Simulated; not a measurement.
Structures of equal composition on the (100) surface of rock-salt TaC: B on all C sites of the second plane; B on all C sites of the top plane. The slabs share one bottom face, and each structure is named by its start. These are constructed structures in small cells; real faces may alloy, dewet or reconstruct in larger ones, and not all known structures of the face are among them. Slabs of six atomic planes, Fermi-Dirac smearing of 0.1 eV. Bottom of the slabs: a bare face, its two planes held. Relaxed from the named starts with such symmetry as they have, on meshes of like density; energies extrapolated to zero smearing; no spin-orbit coupling, no U. Spin-polarised runs, if any, are marked in brackets, and their order is one that fits the cell; the others ran without spin.

Host crystal: rock-salt TaC, a metal or without a clear band gap (PBE).

All values below come from PBE (plane waves to 420 eV, PAW).

Question: Order them by energy per 1x1 cell (lowest first) at the level PBE.

Answer: B on all C sites of the second plane (0.000 eV), B on all C sites of the top plane (0.062 eV)
